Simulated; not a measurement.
Take Sn (space group I4_1/amd, No. 141; a = 5.833 Å, c = 3.158 Å) as the base.

The change: C takes the place of Sn on all its sites, then cell and atoms are relaxed.

Levels (PAW): PBEsol (420 eV, without spin-orbit coupling); r2SCAN (500 eV, no spin-orbit coupling).

The geometry is relaxed with PBEsol.

| Quantity | Value |
|---|---|
| PBEsol pressure | 0.00 GPa |
| PBEsol lowest conduction level above the VBM at special points | X 4.63 eV; K 5.56 eV; U 5.56 eV; Γ 5.57 eV |
| PBEsol hole mass | 0.29, 0.29, 0.52 mₑ (at Γ) |

With r2SCAN at the same geometry, the pressure goes from zero to 2.50 GPa; the lowest conduction level above the VBM at special points goes from X 4.63 eV; K 5.56 eV; U 5.56 eV; Γ 5.57 eV to X 5.05 eV; K 6.02 eV; U 6.02 eV; Γ 5.91 eV; the hole mass (degenerate bands, along [100]) goes from 0.29, 0.29, 0.52 mₑ (at Γ) to 0.28, 0.28, 0.47 mₑ (at Γ).

Single points use the geometry relaxed with PBEsol. Their cutoffs differ, which shifts pressures a little. The levels and masses belong to the bands next to the band gap. Effective masses come from finite differences of ±0.01 Å⁻¹. Stability against distortions was not tested. On relaxing, C left the β-tin structure of the parent and became diamond (Fd-3m, four neighbours at 1.54 Å), so all values for C are those of diamond. k-point labels follow each cell's own Brillouin zone.
